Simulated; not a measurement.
**TaN: response to strain**

Consider TaN in the rock salt structure (space group Fm-3m, No. 225; a = 4.417 Å). Axes: x, y, z lie along the cube axes.

Strains are applied to the cell and any free atomic positions relax; under biaxial strain the out-of-plane vector relaxes too.

Method: PBE (PAW; 420 eV plane waves; no spin-orbit coupling).

Notes on the quantities. energy relative to the base: free energy F; pressure: mean of the normal stresses, compression positive.

| variant | energy relative to the base | pressure | space group |
|---|---|---|---|
| base | 0 meV/atom | 0.0 GPa | Fm-3m (No. 225) |
| biaxial strain −0.76 %, plane normal [001], relaxed out of plane | +3.2 meV/atom | ? | I4/mmm (No. 139) |
| biaxial strain +1.49 %, plane normal [001], relaxed out of plane | +11 meV/atom | -7.1 GPa | I4/mmm (No. 139) |
| isotropic strain −0.56 % | +3.2 meV/atom | 5.8 GPa | Fm-3m (No. 225) |
| isotropic strain +0.31 % | +1.0 meV/atom | -3.0 GPa | Fm-3m (No. 225) |
| uniaxial strain ε_yy = −1.83 % | +8.5 meV/atom | 6.6 GPa | I4/mmm (No. 139) |

Task: What belongs in the blanks?

Result: 
- biaxial strain −0.76 %, plane normal [001], relaxed out of plane, pressure: 4.2 GPa

Without a gap, meshes like the base's 18×18×18 leave anisotropic stresses uncertain by several tenths of a GPa, and small strain energies with them. Stability against distortions was not tested. All final runs are without spin polarisation. This is not the structure that TaN has at room temperature and ambient pressure.
